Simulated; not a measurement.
Effect of x(S) = 0.125, 12 atoms, Cm on hypothetical P4_2/mnm WTe2

Start from WTe2 (space group P4_2/mnm, No. 136; a = 6.596 Å, c = 3.577 Å; a hypothetical phase, not in the database extracts checked).

The other end (x = 1) is WS₂ in the rutile structure (space group P4_2/mnm, No. 136; a hypothetical phase, not in the database extracts checked): 17.98 Å³/atom, gap zero; this end may not be an ambient phase.

The change: a fraction x = 0.125 of the Te sites is given to S, ordered in a cell of 12 atoms (starting symmetry Cm) and fully relaxed.

The values are results of PBEsol, scalar-relativistic without spin-orbit coupling, not measurements. k-mesh 8×8×8 (Γ-centred); smearing 0.05 eV (Fermi–Dirac), for the changed cell.

- Volume per atom = 22.79 Å³ (base 25.94 Å³)
- Density = 10.08 g/cm³ (base 9.37 g/cm³)
- Shortest interatomic distance = 2.382 Å (base 2.658 Å)
- Band gap = zero (base zero)
- Mixing energy = -0.18 eV/atom (to 0.01 eV only: unlike meshes or grids) (against an end that may be hypothetical)
- Deviation of the volume from the linear (Vegard-type) interpolation = -8.7 %

Final structure:

```
CELL_PARAMETERS angstrom
      6.66916    -3.48881     0.00000
      6.66916     3.48881     0.00000
     -0.13471     0.00000     5.87647
ATOMIC_POSITIONS crystal
  W  0.44838 0.04451 0.48459
  W  0.04451 0.44838 0.48459
  W  0.00643 0.00643 0.01154
  W  0.50572 0.50572 0.00146
  Te 0.67365 0.18015 0.30175
  Te 0.18015 0.67365 0.30175
  Te 0.32008 0.32008 0.82750
  Te 0.82141 0.82141 0.77160
  S  0.16677 0.16677 0.20833
  Te 0.68493 0.68493 0.20819
  Te 0.32104 0.82693 0.69935
  Te 0.82693 0.32104 0.69935
```

Cost of the whole job for the changed cell (relaxation, final SCF and bands): roughly 70 core-minutes.

Both ends were held in the rutile symmetry, while the mixed cell could distort within Cm and moved well away from the ideal rutile positions. The mixing energy and the changes in volume therefore include the energy and volume of this distortion, and are not the effect of mixing S and Te on a fixed rutile framework. The mixed cell is one ordered arrangement of few atoms, not a random alloy. With Te and W present, leaving out spin-orbit coupling can change the band edges. Whether these cells are dynamically stable was not tested. The final runs are not spin-polarised. W4Te7S, WTe2 and WS2 have a high density of states at the Fermi level and may be magnetic at this level.
